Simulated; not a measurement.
Base system: V in the bcc (W type) structure (space group Im-3m, No. 229; a = 2.997 Å). Axes: x, y, z lie along the cube axes.

The values are results of PBE, PAW, 420 eV (no SOC), earlier PAW set, not measurements.

Base values:

```
Property                        Result
-----------------------------  -------
Shortest interatomic distance  2.596 Å
Band gap                          zero
```

One thing is altered: a free-standing slab of 6 layers (6 atoms, 1 a layer) is cut normal to [110], with 15 Å of vacuum and the in-plane cell held at bulk.

### Question
Predict the new excess energy per area of both faces, shortest interatomic distance, change of the spacing d23 from its bulk value of 2.119 Å, band gap and change of the spacing d12 from its bulk value of 2.119 Å.

### Answer
The excess energy per area of both faces (slab less bulk energy over the cell's area: twice a surface energy) amounts to 4.9 J/m² (uncertain by up to 0.2 J/m²); the shortest interatomic distance drops by 0.101 Å to 2.495 Å; the change of the spacing d23 from its bulk value of 2.119 Å is +0.2 %; the band gap remains zero; the change of the spacing d12 from its bulk value of 2.119 Å comes out as -5.9 %.

Slab and bulk use different k-meshes, which limits the precision of the excess energy. Whether these cells are dynamically stable was not tested. Starting moments died away, wholly or in part, for the base; another magnetic solution may exist. All final runs are without spin polarisation.
